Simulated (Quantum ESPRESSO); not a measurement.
# Worked example: self-consistent single point of La3Ga (Pm-3m, 4 atoms in the cell) in Quantum ESPRESSO

Method of the run: PBEsol, GBRV 1.5 ultrasoft (PBESOL) pseudopotentials (plane waves; Quantum ESPRESSO 7.5).

This input was run:

```fortran
&CONTROL
    calculation = 'scf'
    prefix = 'la3ga'
    outdir = './work'
    pseudo_dir = './'
    verbosity = 'high'
    tprnfor = .true.
    tstress = .true.
/
&SYSTEM
    ibrav = 0
    celldm(1) = 9.4229246787
    nat = 4
    ntyp = 2
    ecutwfc = 50
    ecutrho = 250
    occupations = 'smearing'
    smearing = 'fermi-dirac'
    degauss = 0.0036749
/
&ELECTRONS
    conv_thr = 1e-10
    mixing_beta = 0.3
/
ATOMIC_SPECIES
La   138.9055  la_pbesol_v1.uspp.F.UPF
Ga    69.7230  ga_pbesol_v1.4.uspp.F.UPF
CELL_PARAMETERS {alat}
   1.0000000000     0.0000000000     0.0000000000
   0.0000000000     1.0000000000     0.0000000000
   0.0000000000     0.0000000000     1.0000000000
ATOMIC_POSITIONS {crystal}
La    0.0000000000    0.5000000000    0.5000000000
La    0.5000000000    0.0000000000    0.5000000000
La    0.5000000000    0.5000000000    0.0000000000
Ga    0.0000000000    0.0000000000    0.0000000000
K_POINTS {automatic}
7 7 7  0 0 0
```

Log, with long lists cut:

```
     Message from routine setup:
     using ibrav=0 with symmetry is DISCOURAGED, use correct ibrav instead
     G-vector sticks info
     --------------------
     sticks:   dense  smooth     PW     G-vecs:    dense   smooth      PW
     Sum        1765    1413    405                55803    39847    6043

     bravais-lattice index     =            0
     lattice parameter (alat)  =       9.4229  a.u.
     unit-cell volume          =     836.6757 (a.u.)^3
     number of atoms/cell      =            4
     number of atomic types    =            2
     number of electrons       =        52.00
     number of Kohn-Sham states=           31
     kinetic-energy cutoff     =      50.0000  Ry
     charge density cutoff     =     250.0000  Ry
     scf convergence threshold =      1.0E-10
     mixing beta               =       0.3000
     number of iterations used =            8  plain     mixing
     Exchange-correlation= SLA  PW   PSX  PSC
                           (   1   4  10   8   0   0   0)

     crystal axes: (cart. coord. in units of alat)
               a(1) = (   1.000000   0.000000   0.000000 )
               a(2) = (   0.000000   1.000000   0.000000 )
               a(3) = (   0.000000   0.000000   1.000000 )

     reciprocal axes: (cart. coord. in units 2 pi/alat)
               b(1) = (  1.000000  0.000000  0.000000 )
               b(2) = (  0.000000  1.000000  0.000000 )
               b(3) = (  0.000000  0.000000  1.000000 )

     ./la_pbesol_v1.uspp.F.UPF
     Pseudo is Ultrasoft + core correction, Zval = 11.0
     Using radial grid of  995 points,  8 beta functions with:
     Q(r) pseudized with  8 coefficients,  rinner =    1.700   1.700   1.700
                                                       1.700   1.700   1.700
                                                       1.700

     ./ga_pbesol_v1.4.uspp.F.UPF
     Pseudo is Ultrasoft + core correction, Zval = 19.0
   [... lines left out ...]
         3        La     tau(   3) = (   0.5000000   0.5000000   0.0000000  )
         4        Ga     tau(   4) = (   0.0000000   0.0000000   0.0000000  )

   Crystallographic axes

     site n.     atom                  positions (cryst. coord.)
         1        La     tau(   1) = (  0.0000000  0.5000000  0.5000000  )
         2        La     tau(   2) = (  0.5000000  0.0000000  0.5000000  )
         3        La     tau(   3) = (  0.5000000  0.5000000  0.0000000  )
         4        Ga     tau(   4) = (  0.0000000  0.0000000  0.0000000  )

     number of k points=    20  Fermi-Dirac smearing, width (Ry)=  0.0037
                       cart. coord. in units 2pi/alat
        k(    1) = (   0.0000000   0.0000000   0.0000000), wk =   0.0058309
        k(    2) = (   0.0000000   0.0000000   0.1428571), wk =   0.0349854
        k(    3) = (   0.0000000   0.0000000   0.2857143), wk =   0.0349854
   [... 17 lines left out ...]

     Dense  grid:    55803 G-vectors     FFT dimensions: (  48,  48,  48)

     Smooth grid:    39847 G-vectors     FFT dimensions: (  45,  45,  45)

     Initial potential from superposition of free atoms

     starting charge      50.9118, renormalised to      52.0000

     negative rho (up, down):  2.263E-01 0.000E+00
     Self-consistent Calculation

     iteration #  1     ecut=    50.00 Ry     beta= 0.30
     Davidson diagonalization with overlap

---- Real-time Memory Report at c_bands before calling an iterative solver
           539 MiB given to the printing process from OS
           103 MiB allocation reported by mallinfo(arena+hblkhd)
------------------
     ethr =  1.00E-02,  avg # of iterations =  2.0

     negative rho (up, down):  2.090E-01 0.000E+00

     total energy              =    -721.43937047 Ry
     estimated scf accuracy    <       1.16880592 Ry

     iteration #  2     ecut=    50.00 Ry     beta= 0.30
     Davidson diagonalization with overlap

---- Real-time Memory Report at c_bands before calling an iterative solver
           609 MiB given to the printing process from OS
           127 MiB allocation reported by mallinfo(arena+hblkhd)
------------------
     ethr =  2.25E-03,  avg # of iterations =  2.0

     negative rho (up, down):  1.967E-01 0.000E+00

     total energy              =    -721.62724826 Ry
   [... lines left out ...]
     estimated scf accuracy    <       0.01895224 Ry

   [... 11 blocks of this kind left out ...]

     iteration # 15     ecut=    50.00 Ry     beta= 0.30
     Davidson diagonalization with overlap

---- Real-time Memory Report at c_bands before calling an iterative solver
           619 MiB given to the printing process from OS
           137 MiB allocation reported by mallinfo(arena+hblkhd)
------------------
     ethr =  1.24E-12,  avg # of iterations =  4.5

     negative rho (up, down):  1.636E-01 0.000E+00

     total energy              =    -721.63830476 Ry
     estimated scf accuracy    <          9.9E-10 Ry

     iteration # 16     ecut=    50.00 Ry     beta= 0.30
     Davidson diagonalization with overlap

---- Real-time Memory Report at c_bands before calling an iterative solver
           619 MiB given to the printing process from OS
           137 MiB allocation reported by mallinfo(arena+hblkhd)
------------------
     ethr =  1.24E-12,  avg # of iterations =  4.4

     negative rho (up, down):  1.636E-01 0.000E+00
     End of self-consistent calculation

          k = 0.0000 0.0000 0.0000 (  4945 PWs)   bands (ev):

   -81.9189 -81.9189 -81.9189 -21.3240 -20.9428 -20.9428  -5.5789  -5.5789
    -5.5789  -4.5923  -4.5923  -4.5923  -4.1021  -4.1021  -4.1021  -2.4228
    -2.4228  -2.4228  -2.4182  -2.4182   5.4395   8.7991  10.5983  10.5983
    10.6043  10.6043  10.6043  12.4019  12.4019  12.4019  13.2047

     occupation numbers
     1.0000   1.0000   1.0000   1.0000   1.0000   1.0000   1.0000   1.0000
     1.0000   1.0000   1.0000   1.0000   1.0000   1.0000   1.0000   1.0000
     1.0000   1.0000   1.0000   1.0000   1.0000   1.0000   1.0000   1.0000
     1.0000   1.0000   1.0000   0.0000   0.0000   0.0000   0.0000

          k = 0.0000 0.0000 0.1429 (  5009 PWs)   bands (ev):

   -81.9190 -81.9190 -81.9190 -21.3078 -20.9600 -20.9425  -5.5414  -5.5414
    -5.5222  -4.6117  -4.6117  -4.6047  -4.1971  -4.1344  -4.1344  -2.4227
    -2.4198  -2.4198  -2.4174  -2.4157   5.5829   9.0076  10.4258  10.6583
    10.6917  10.6917  10.8095  12.1924  12.3346  12.3346  13.1178

     occupation numbers
     1.0000   1.0000   1.0000   1.0000   1.0000   1.0000   1.0000   1.0000
     1.0000   1.0000   1.0000   1.0000   1.0000   1.0000   1.0000   1.0000
     1.0000   1.0000   1.0000   1.0000   1.0000   1.0000   1.0000   1.0000
     1.0000   1.0000   1.0000   0.0000   0.0000   0.0000   0.0000

   [... 18 blocks of this kind left out ...]

     the Fermi energy is    11.5825 ev

!    total energy              =    -721.63830476 Ry
     estimated scf accuracy    <          1.3E-11 Ry
     smearing contrib. (-TS)   =      -0.00355945 Ry
     internal energy E=F+TS    =    -721.63474531 Ry

     The total energy is F=E-TS. E is the sum of the following terms:
     one-electron contribution =    -419.50885438 Ry
     hartree contribution      =     232.88126733 Ry
     xc contribution           =    -194.60371484 Ry
     ewald contribution        =    -340.40344342 Ry

     convergence has been achieved in  16 iterations

     negative rho (up, down):  1.636E-01 0.000E+00

     Forces acting on atoms (cartesian axes, Ry/au):

     atom    1 type  1   force =     0.00000000    0.00000000    0.00000000
   [... zero for the other atoms too ...]

     Total force =     0.000000     Total SCF correction =     0.000000

     negative rho (up, down):  1.636E-01 0.000E+00
          total   stress  (Ry/bohr**3)                   (kbar)     P=      -33.14
  -0.00022527   0.00000000   0.00000000          -33.14        0.00        0.00
   0.00000000  -0.00022527   0.00000000            0.00      -33.14        0.00
   0.00000000   0.00000000  -0.00022527            0.00        0.00      -33.14

   JOB DONE.
```

The run converged in 16 iterations.

The starting cell comes from a database of computed structures (which also holds hypothetical and non-ambient phases and stackings), without a prior relaxation at this level. Its lattice was rescaled by a random factor within 2.5 % of one. With a pressure of about -3 GPa the cell is away from its equilibrium volume at this level.

Cost on one core of a shared machine: roughly 3 min.
